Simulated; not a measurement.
Surface energy of the (302) surface of tetragonal indium in its 1x1 cell, outermost plane spacing 0.51 Å in the ideal cut, worked from total energies, which count from the potentials' own zero.

The numbers are results of PBEsol, at the PBE geometry (plane waves to 420 eV, PAW), not measurements.

Model: 21-atom slab, 10.1 Å thick at the start (thin: gaps and levels are the slab's own), 11x3x1 mesh, Fermi-Dirac 0.1 eV, dipole correction, single point; on the structure that PBE left under its start's symmetry; no spin, no spin-orbit, no U.

```
quantity                                              value
------------------------------------------  ---------------
slab, In21                                  -116030.2758 eV
bulk cell, In, on the slab's in-plane mesh    -5525.3907 eV
area of one face                                  54.243 Å²
```

### Question
What surface energy follows, as the mean over the slab's two faces?

### Answer
the slab holds N = 21 bulk cells, so E(slab) − N·E(bulk) = 2.929 eV. Divided by 2A = 108.49 Å² this is 27.0 meV/Å², and with 1 eV/Å² = 16.02 J/m², γ = 0.43 J/m².
